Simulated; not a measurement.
Base system: Ge in the diamond structure (space group Fd-3m, No. 227; a = 5.7001 Å).

Modification: every lattice vector is shortened by 0.89 %; the atoms relax in the strained cell.

Levels (PAW): PBE-D3(BJ) (420 eV, without spin-orbit coupling); r2SCAN (500 eV, no spin-orbit coupling); HSE06 (420 eV, no spin-orbit coupling); PBE+SOC (420 eV, with spin-orbit coupling); HSE06+SOC (420 eV, spin-orbit coupling included).

At the geometry relaxed with PBE-D3(BJ), these levels gave the following band gaps, in shuffled order: (a) 0.48 eV, (b) zero, (c) 0.82 eV, (d) 0.07 eV, (e) 0.72 eV.

Q: Match each gap to its level.

A: (a) r2SCAN; (b) PBE+SOC; (c) HSE06; (d) PBE-D3(BJ); (e) HSE06+SOC.

Higher levels are single points at the geometry relaxed with the first level. HSE06 gaps are upper bounds (no full band path). Differences between runs with and without spin-orbit coupling are approximate. Relaxations can't break the symmetry they start with, and stability was not tested. The base started in C2/m and relaxed to Fd-3m at this level. Whether a small gap is open or closed can change with the level of theory.
